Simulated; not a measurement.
A periodic model of liquid or glassy (it is in mid-quench) Si$_{45}$N$_{60}$: The frame is taken from the quench, at a set temperature of 2392 K (mean kinetic temperature of the ramp that ends there 2703 K), run with the CHGNet potential and a short-range wall. N atoms were pushed apart under 1.9 Å during the dynamics, to hinder bonds among them. The volume is set by the preparation, not predicted. It is a model cell: composition and starting density were chosen by hand, and all elements were melted together. Levels lie close to the Fermi energy in this frame, and no moments were tried. The stretch lasted under a few ps.

```xyz
105
Lattice="10.6508 0.0000 0.0000 0.0000 10.6508 0.0000 0.0000 0.0000 10.6508" Properties=species:S:1:pos:R:3 pbc="T T T"
Si     5.3473     8.2168     8.1848
Si     9.7069     2.4822     7.7665
Si     2.2735     5.3780     2.6562
Si     2.7246     5.7336     5.9032
Si     0.4902     1.8913     5.1664
Si     5.8759     8.0988     0.9919
Si     8.5618     0.4163     6.1435
Si     6.4509     8.5711     3.8538
Si     9.9023    10.1750     2.1760
Si     2.2838     8.8258     9.3080
Si     8.3270     1.9375     3.1363
Si     0.2078     5.8419     4.2638
Si    10.3263     3.8826    10.1712
Si     2.7842     6.9227     0.9362
Si     0.8276    10.2721     6.7113
Si     8.3328     8.2733     8.0476
Si     9.8568     6.1449     1.7268
Si     5.6790     2.9481     3.2952
Si    10.4302     5.8475     7.1932
Si     6.8836    10.3062     1.2338
Si     7.7662     4.3990     1.1758
Si     8.8934     6.4317     5.2920
Si     4.7056     4.7572     7.3227
Si     6.7980     2.6835     6.1613
Si     2.1222    10.4902     3.9738
Si     2.9605     6.3712     8.4167
Si     4.0845     9.8522     1.3242
Si     5.2164     5.0711     1.3363
Si     1.9223     0.3130     0.7629
Si     5.7549     2.3723    10.6431
Si     6.8954     5.7778     3.5444
Si     3.4502     8.6911     5.5504
Si     2.5811     3.3151     4.5908
Si     6.3810     6.2287     6.4956
Si     2.1727     3.2806     0.2747
Si    10.4836     3.2607     2.4342
Si     2.2120     2.8564     7.6807
Si     3.1422     1.6701     2.3497
Si     7.3433    10.2971     9.2182
Si    10.6243     8.3633     3.5908
Si    10.5317     8.0475    10.4874
Si     8.8489     6.0223     9.4074
Si     9.8737     0.6839    10.2183
Si     4.8670     1.1739     7.6713
Si     6.0427    10.2168     5.6355
N     10.0214     5.2034     5.6301
N      5.6747     4.7803     2.9228
N      0.0956     5.0085     2.6368
N      3.4059     1.7317     8.1330
N      8.2426     0.1344     2.6335
N      9.7720     4.5516     8.5617
N      6.6627     7.4141     7.7154
N      9.6193     2.3634     9.5741
N      6.2242     6.5246     0.3859
N      7.3041     5.8894    10.5837
N      6.6404     9.2167    10.4350
N      4.0888     8.0539     1.2870
N      3.5943     5.4116     1.1052
N      8.1038     5.6904     2.3704
N      1.8074     7.3288    10.0596
N      5.8271     1.3952     6.0981
N      0.6785     2.2563     6.7687
N      4.2085     5.1606     8.8900
N      6.3476     3.7991     0.3716
N      3.0087     3.9396     6.4445
N      9.2297     7.3136     6.9315
N      7.2587     6.6124     5.1118
N      9.4703     5.2086     0.1967
N      1.8735     1.8221     4.3273
N      6.3203     1.4891     9.4330
N      0.1395     0.5870     1.3079
N      7.1790     2.8006     4.1040
N      6.3507     7.3916     2.6784
N      7.9281     9.9096     7.7998
N      3.8280     2.7700     3.6048
N      5.0815     9.7671     7.2930
N      8.4333     2.2306     6.5973
N      8.1350     0.3606    10.6019
N      3.5070     8.2036     8.1315
N      5.1737     1.8188     1.6075
N      2.9948    10.0766    10.6325
N      1.9230     4.8455     4.2581
N      1.6437     7.1313     2.1742
N      6.2857     4.3169     6.7237
N      2.9371     1.8502     0.5951
N      4.9856     9.1304     4.5142
N      2.6042    10.2982     5.5160
N      7.5010     9.9507     5.0119
N      1.2515    10.1586     8.4532
N     10.2823     0.4623     5.8616
N      2.3694     7.2886     5.3779
N      9.9808     7.9082     1.4346
N      8.5719     2.8332     1.7801
N      0.6959     3.6046     1.0693
N      1.3426     5.9777     7.6048
N      9.1093     7.6025     9.5108
N      2.9670    10.6403     2.4479
N      1.5272     3.5978     9.1974
N      5.4751     9.7372     1.9075
N      4.6379     6.3401     6.3162
N      0.5012     9.8925     3.4134
N      0.9268     7.4072     4.6743
N      9.4219     7.2345     3.7260
N     10.5678     9.7581     9.8720
N      9.9144     2.4152     4.0056
```

All values below come from PBE, scalar-relativistic without spin-orbit coupling (plane waves to 420 eV, PAW). Sampling: the zone centre alone; Fermi-Dirac width 0.1 eV; no spin polarisation. One k-point is coarse where levels lie close to the Fermi energy, as here: forces can move by some tenths of an eV/Å on a denser mesh.

Q: What static pressure (without the ions' kinetic part) does the frame have on this sampling and cutoff?

A: 0.5 kbar

Q: Which atoms bear the largest forces, and how large is the r.m.s. force component?

A: N99 (9.47 eV/Å along [0.93, 0.11, 0.35]), Si39 (8.79 eV/Å along [-0.37, 0.48, 0.79]), Si27 (8.22 eV/Å along [-0.83, -0.48, -0.29]), Si38 (6.95 eV/Å along [0.71, 0.70, 0.00]), Si42 (6.95 eV/Å along [-0.53, -0.78, 0.33]), Si1 (6.68 eV/Å along [-0.74, 0.66, 0.11]), N70 (6.54 eV/Å along [-0.18, -0.51, -0.84]), Si45 (6.50 eV/Å along [-0.83, 0.12, 0.55]). The r.m.s. component is 2.29 eV/Å.
